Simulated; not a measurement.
System: interstitial Cu in beta Ga2O3 with all lengths changed by +1 % (charge state +1). Method: PBE, PAW (plane waves to 420 eV).

Cell of 120 host sites held at the strained lattice (strain from the relaxed PBE one, atoms relaxed); the Γ point alone; Fermi-Dirac width 0.01 eV, spin-restricted; finite-size errors left in. No zero-point or tunnelling terms. The charge state is imposed; whether it is stable for some Fermi level was not computed. Sites that were not tried may lie lower.

Barriers: single points on a 2×2×2 k-point mesh shifted by half a step at the bands' geometries (they differ from the bands' own by up to 0.06 eV, and are uncertain by about as much).

The step: Cu moves alone to another site. Atoms about the jump, Cartesian Å from the middle of the jump, before and after:

| atom | x0 | y0 | z0 | x1 | y1 | z1 |
|---|---|---|---|---|---|---|
| Cu1 | 0.00 | 0.78 | 0.00 | 0.00 | -0.78 | 0.00 |
| O2 | 1.52 | -0.04 | -0.58 | 1.52 | 0.02 | -0.58 |
| O3 | -1.52 | 1.58 | 0.58 | -1.32 | 1.52 | 0.66 |
| O4 | -1.32 | -1.53 | 0.66 | -1.52 | -1.59 | 0.58 |
| Ga5 | 1.91 | -0.05 | 1.38 | 1.91 | 0.04 | 1.38 |
| O6 | 0.37 | -0.02 | 2.54 | 0.37 | 0.01 | 2.54 |
| Ga7 | -1.73 | -0.06 | 1.95 | -1.73 | 0.05 | 1.95 |
| Ga8 | -1.91 | 1.60 | -1.38 | -1.75 | 1.53 | -1.18 |
| Ga9 | -1.75 | -1.54 | -1.17 | -1.91 | -1.61 | -1.38 |
| O10 | -0.37 | 1.56 | -2.54 | -0.32 | 1.51 | -2.45 |
| O11 | -0.32 | -1.52 | -2.45 | -0.37 | -1.58 | -2.54 |
| O12 | -2.79 | -0.02 | -1.53 | -2.79 | 0.00 | -1.53 |
| Ga13 | 1.73 | 1.60 | -1.95 | 1.63 | 1.60 | -1.84 |
| Ga14 | 1.63 | -1.61 | -1.84 | 1.73 | -1.62 | -1.95 |

Question: Where do these atoms stand at the saddle point, and how high is it?

Answer: 
| atom | x | y | z |
|---|---|---|---|
| Cu1 | -0.18 | 0.00 | 0.08 |
| O2 | 1.54 | -0.01 | -0.62 |
| O3 | -1.43 | 1.51 | 0.62 |
| O4 | -1.43 | -1.53 | 0.62 |
| Ga5 | 1.92 | -0.01 | 1.35 |
| O6 | 0.39 | -0.01 | 2.54 |
| Ga7 | -1.82 | 0.00 | 2.02 |
| Ga8 | -1.82 | 1.56 | -1.26 |
| Ga9 | -1.82 | -1.57 | -1.26 |
| O10 | -0.34 | 1.54 | -2.48 |
| O11 | -0.34 | -1.55 | -2.49 |
| O12 | -2.79 | -0.01 | -1.54 |
| Ga13 | 1.66 | 1.59 | -1.88 |
| Ga14 | 1.66 | -1.60 | -1.88 |
It lies 0.25 eV above the start and 0.25 eV above the end. The saddle point's order was not checked, and it lies on a symmetry element of the cell, where a band can be held.
